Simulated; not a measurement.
The starting structures come from a database of crystals and need not be the phases stable at ambient conditions.

 Where the default PAW files enter, the runs use the earlier of the program's two default sets.

Crystal: HgBr (I4/mmm, not sure to be the ambient phase, 4 atoms a cell, 30.5 Å³ an atom); both levels run on this one cell.

Complex bands along the normal of (001) by the program (plane waves, PAW, no spin-orbit coupling). r2SCAN gives a gap of 2.23 eV and a slowest mid-gap decay of 0.155 1/Å.

**Question.** What does PBE give on the same cell, and what does that do to the current through 2 nm?

**Answer.** Gap 1.91 eV, κ = 0.141 1/Å. The mid-gap transmission through 2 nm changes by exp(2 × 20 × (0.155 − 0.141)) = a factor of 1.8 against r2SCAN.

The program is a code for electronic structure.
